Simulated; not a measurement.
A run: LiNbO3 with a change (biaxial strain +1.41 %, plane normal [001], relaxed out of plane); PBEsol (PAW, no spin-orbit coupling).

Input:

Input:
```yaml
crystal:
  lattice:
    - [5.2684511834, 0, 0]
    - [2.6342255917, 4.5626125634, 0]
    - [2.6342255917, -1.5208708545, 4.6929921835]
  atoms:
    - { symbol: Li, position: [0.2863609624, 0.3568195188, 0.0704585564] }
    - { symbol: Li, position: [0.7136390376, 0.6431804812, 0.9295414436] }
    - { symbol: Nb, position: [0.7110735726, 0.1444632137, 0.4333896411] }
    - { symbol: Nb, position: [0.2889264274, 0.8555367863, 0.5666103589] }
    - { symbol: O, position: [0.4820321605, 0.5610919551, 0.7336700791] }
    - { symbol: O, position: [0.5179678395, 0.4389080449, 0.2663299209] }
    - { symbol: O, position: [0.827421876, 0.9568758844, 0.7336700791] }
    - { symbol: O, position: [0.172578124, 0.0431241156, 0.2663299209] }
    - { symbol: O, position: [0.2232058053, 0.2157022396, 0.7336700791] }
    - { symbol: O, position: [0.7767941947, 0.7842977604, 0.2663299209] }
basis: { ecutwfc: 420, ecutrho_ratio: 4, xc_grid: 2, fft_grid_basis: typed }
kpoints: { mp_grid: { grid: [8, 8, 8] } }
hamiltonian:
  xc: pbesol
  dispersion: none
  pseudopotentials: { kind: paw }
scf: { occupations: { method: fermi_dirac, width: 0.05 } }
relax: { f_tol: 0.005, max_steps: 50, cell: { stress_tol: 0.01, fix: [a, b, gamma] } }
output: { forces: true, stress: true }
checkpoint: { write: state.ck, write_every: 1000 }
```

Output (explanatory and most iteration lines left out):

```
Relaxation: its limit of steps is 50 (relax.max_steps)
Pseudopotential: Li, paw, valence charge 3
Pseudopotential: Nb, paw, valence charge 13
Pseudopotential: O, paw, valence charge 6
Crystal: 10 atoms, lattice volume = 112.810 Å³
Basis set: ecut = 420 eV, 2229 PW (Γ), exchange–correlation on 72×72×80 points (8 copies of the dense FFT grid, shifted against one another)
Bands: 44, of which v1, the nominal top of the filled ones, is band 34 counted from 1 (33 counted from 0)
Symmetry: 6 space group operations
Space group: R-3 (ITA 148), of the structure as read, at distance tolerance 4.8e-5 Å
k-points: 90 of 512
Functional: x = pbesol(κ = 0.804, μ = 0.12345679012345678), c = pbesol(β = 0.046)
SCF iter   1: F=—  HF=-12772.656909 eV  |F-HF|=—  |Δ(HF+E_count)|=         —  Δρ=1.84e-2  dr2=3.45e-1  ethr=1.77e-3  ⟨swp⟩=6.5  Hψ=16284  notcnv=0
SCF iter   2: F=—  HF=-12772.593232 eV  |F-HF|=—  |Δ(HF+E_count)|=   6.37e-2  Δρ=6.50e-3  dr2=4.79e-2  ethr=5.07e-4  ⟨swp⟩=2.0  Hψ=6679  notcnv=0  defer=360
SCF 1 converged in 7 iterations: F = -12772.584368 eV  dr2 = 4.08e-8
relax step   1: F+E_penalty+E_count = -12772.58436770 eV  Δ(F+E_penalty+E_count) = +0.000e0 eV  max|allowed force component| = 2.970e-1 eV/Å  Δτ_max = 0.0000 Å  P = -4.817 GPa  Ω = 112.810 Å³  fix = [a, b, gamma]  reactions: a -6.596, b -6.596 GPa  (7 SCF iters, dr2 threshold 1.00e-7 eV, accepted)
[... steps on the carried basis left out ...]
relax step   8: F+E_penalty+E_count = -12772.60375202 eV  Δ(F+E_penalty+E_count) = +1.443e-4 eV  max|allowed force component| = 2.335e-4 eV/Å  Δτ_max = 0.0014 Å  P = -2.879 GPa  Ω = 113.145 Å³  energy of the carried Pulay correction = -1.517e-4 eV  fix = [a, b, gamma]  reactions: a -4.320, b -4.320 GPa  (5 SCF iters, dr2 threshold 2.87e-9 eV, accepted)
Crystal: 10 atoms, lattice volume = 113.145 Å³
SCF iter   1: F=—  HF=-12772.603865 eV  |F-HF|=—  |Δ(HF+E_count)|=         —  Δρ=4.19e-5  dr2=4.49e-8  ethr=6.05e-8  ⟨swp⟩=3.2  Hψ=25987  notcnv=0
SCF iter   2: F=—  HF=-12772.603876 eV  |F-HF|=—  |Δ(HF+E_count)|=   1.07e-5  Δρ=2.12e-5  dr2=1.21e-8  ethr=6.60e-11  ⟨swp⟩=2.1  Hψ=7022  notcnv=0
SCF 9 converged in 6 iterations: F = -12772.603880 eV  dr2 = 1.77e-12
SCF converged after 6 iterations
Free energy (F): -12772.603880 eV
Internal energy: -12772.603880 eV  (E = F + TS)
E sigma→0 (E₀):  -12772.603880 eV
Fermi energy:    8.168687 eV
--- Forces (eV/Å), atoms counted from 1 ---
  atom   1  Li     0.00000000    -0.00000000     0.00009615
  atom   2  Li    -0.00000000     0.00000000    -0.00009615
  atom   3  Nb    -0.00000000     0.00000000    -0.00022601
  atom   4  Nb     0.00000000    -0.00000000     0.00022601
  atom   5  O     -0.00005850    -0.00014952     0.00003262
  atom   6  O      0.00005850     0.00014952    -0.00003262
  atom   7  O     -0.00010024     0.00012542     0.00003262
  atom   8  O      0.00010024    -0.00012542    -0.00003262
  atom   9  O      0.00015874     0.00002410     0.00003262
  atom  10  O     -0.00015874    -0.00002410    -0.00003262
--- Stress (GPa, compression-positive) ---
       -4.320063       0.000000      -0.000000
       -0.000000      -4.320063      -0.000000
       -0.000000      -0.000000       0.006020
  P = ⅓ Tr σ = -2.8780 GPa (-28.780 kbar)
--- Relaxed structure (7 steps of the walk, 7 accepted, 2 SCFs on fresh bases) ---
  cell:  # Å, volume = 113.1449 Å³
    - [5.268451183386959, -5.1433669026961035e-30, 1.4482682668564836e-18]
    - [2.6342255916934794, 4.562612563411294, 1.6203621528895154e-11]
    - [2.6342255916934794, -1.5208708544871476, 4.70693616832768]
  atoms:
    - { symbol: Li, position: [0.28514421086423064, 0.35742789456788465, 0.072283683703654] }
    - { symbol: Li, position: [0.7148557891357695, 0.6425721054321153, 0.9277163162963457] }
    - { symbol: Nb, position: [0.7106061597133069, 0.1446969201433466, 0.43409076043003975] }
    - { symbol: Nb, position: [0.2893938402866933, 0.8553030798566532, 0.5659092395699601] }
    - { symbol: O, position: [0.4769780144768422, 0.5627111883469005, 0.7334207116060123] }
    - { symbol: O, position: [0.5230219855231579, 0.4372888116530994, 0.2665792883939876] }
    - { symbol: O, position: [0.8292904767408884, 0.9603107971762572, 0.7334207116060123] }
    - { symbol: O, position: [0.17070952325911168, 0.0396892028237427, 0.26657928839398765] }
    - { symbol: O, position: [0.22689008557024498, 0.21039872608285443, 0.7334207116060124] }
    - { symbol: O, position: [0.7731099144297549, 0.7896012739171454, 0.2665792883939877] }
```

Stability against distortions was not tested. The cell was made from the ilmenite-type polymorph of LiNbO$_{3}$ (space group R-3, No. 148), not the usual ferroelectric R3c phase, by this change: biaxial strain +1.41 %, plane normal [001], relaxed out of plane.
